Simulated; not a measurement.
K2Te: response to strain

Start from K2Te in the anti-fluorite structure (space group Fm-3m, No. 225).

```
CELL_PARAMETERS angstrom
      0.00000     4.04545     4.04545
      4.04545     0.00000     4.04545
      4.04545     4.04545     0.00000
ATOMIC_POSITIONS crystal
  K  0.25000 0.25000 0.25000
  K  0.75000 0.75000 0.75000
  Te 0.00000 0.00000 0.00000
```

Cartesian axes are those of the cell as printed.

Strains are applied to the cell and any free atomic positions relax; under biaxial strain the out-of-plane vector relaxes too.

The values are results of DFT with PBEsol, PAW potentials and a 420 eV plane-wave cutoff, scalar-relativistic without spin-orbit coupling, not measurements.

Notes on the quantities. energy relative to the base: free energy F.

| biaxial strain, plane normal [001], relaxed out of plane (%) | energy relative to the base (meV/atom) |
|---|---|
| -3 | 6.7 |
| -2.5 | 4.7 |
| -2 | 3.0 |
| -1.5 | ? |
| -1 | 0.7 |
| -0.5 | 0.2 |
| 0 | 0.0 |

Q: Fit ΔE = Aε² + Bε³ (ε in %) to the rows shown and predict the withheld row.

A: Least squares on the printed values gives A = 0.755 and B = 0.0031 meV/atom (largest residual 0.1 meV/atom); this predicts 1.7 meV/atom, and the run gives 1.7 meV/atom, in agreement.

No phonon test of stability was made.
